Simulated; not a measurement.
For NiO₂ (R-3m, No. 166, 3 atoms in the cell; start mp-35925), PBEsol (plane waves, PAW) gives:

```
Item                        Value
-------------------  ------------
lattice parameter a       2.783 Å
lattice parameter c      16.709 Å
cohesive energy      4.85 eV/atom
band gap                  1.18 eV
```

Problem. What does r²SCAN+rVV10 (PAW) give for the same quantities?

Solution. 
- lattice constant a: 2.767 Å (drops by 0.6 %)
- lattice parameter c: 14.389 Å (decreases by 14 %)
- cohesive energy: 4.45 eV/atom (falls by 0.40 eV/atom)
- band gap: 1.47 eV (increases by 0.29 eV)

Changes are worked out from the printed values.

Unless a cell is named, each level is at its own relaxed cell (PBEsol 12.46, r²SCAN+rVV10 10.60 Å³/atom).

Density-functional gaps are differences of (generalised) Kohn–Sham levels.

The crystal itself was run without spin with PBEsol, r²SCAN+rVV10; a magnetic state was not tried in these runs.

Caveats: the relaxation could not lower the start's symmetry, so the cell can be a saddle point above a distorted one (PBEsol, r²SCAN+rVV10). The program's density-functional and Hartree–Fock values are scalar-relativistic unless marked +SOC, with PAW data made under PBE.

A start named mp-… is a Materials Project structure, which need not be a measured phase.
